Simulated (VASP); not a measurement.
# BN: energy against volume

BN (zinc blende, F-43m, 5.956 Å³/atom and stress up to 0.27 GPa in the relaxed cell, cube axes along x, y and z) under an equal strain ε along all three axes. PBE in VASP (plane waves, PAW), 600 eV, 14×14×14 Γ-centred mesh, Gaussian smearing 0.05 eV; ions are relaxed, or left where forces stay under 0.02 eV/Å, within the symmetry of each cell.

Here V stands for volume and E for E less E0.

| volume (Å³/atom) | E less E0 (meV/atom) | pressure (GPa) |
|---|---|---|
| 5.606 | 26.92 | 25.02 |
| 5.692 | 15.04 | 18.13 |
| 5.780 | 6.68 | 11.63 |
| 5.868 | 1.71 | 5.50 |
| 5.956 | 0.00 | -0.27 |
| 6.046 | 1.44 | -5.71 |
| 6.137 | 5.87 | -10.82 |
| 6.229 | 13.19 | -15.62 |
| 6.321 | 23.27 | -20.14 |
| 6.509 | ? | ? |

The 9 complete rows are fitted with the third-order Birch-Murnaghan form, a cubic in V^(-2/3), E against V. With u = V^(-2/3) - 0.304, the rows have u = 0.012882, 0.009682, 0.006490, 0.003378, 0.000343, -0.002685, -0.005671, -0.008615, -0.011489. Least squares gives E = 0.021 - 69.22·u + 168788·u² - 108152·u³. Residuals (row less fit): 0.012, -0.035, 0.028, 0.001, -0.017, 0.014, 0.008, -0.024, 0.010; standard error 0.026 (degrees of freedom: 5). Its minimum lies at u = 0.000205, so V0 = (0.304205)^(-3/2) = 5.960. There d²E/du² = 337400 and d³E/du³ = -648900, so B0 = (4/9) × 5.960^(-7/3) × 337400 × 0.160218 = 373 GPa (the last factor turns the table's units into GPa).

Problem. Estimate the missing E (V = 6.509); what did the run itself give?

Solution. u = -0.017148, so E = 0.021 - 69.22 × (-0.017148) + 168788 × (-0.017148)² - 108152 × (-0.017148)³ = 51.386 meV/atom. The calculation gives 51.32 meV/atom, 0.066 meV/atom below the prediction (0.1 % of the range of E in the table). The row lies outside the fitted rows, so this is an extrapolation. From the scatter of the fitted rows alone, a prediction at this place has a standard error of 0.106 meV/atom, so the miss is 0.6 times that.

Other structures, which can take over under pressure, weren't tried. The same form fitted to the pressure column gives B0' = 3.7. Rows are the converged runs of the series near zero and its far end; series whose fitted rows scatter by over a few per cent of the range, as at a crossing or softening among them, aren't shown in this form.
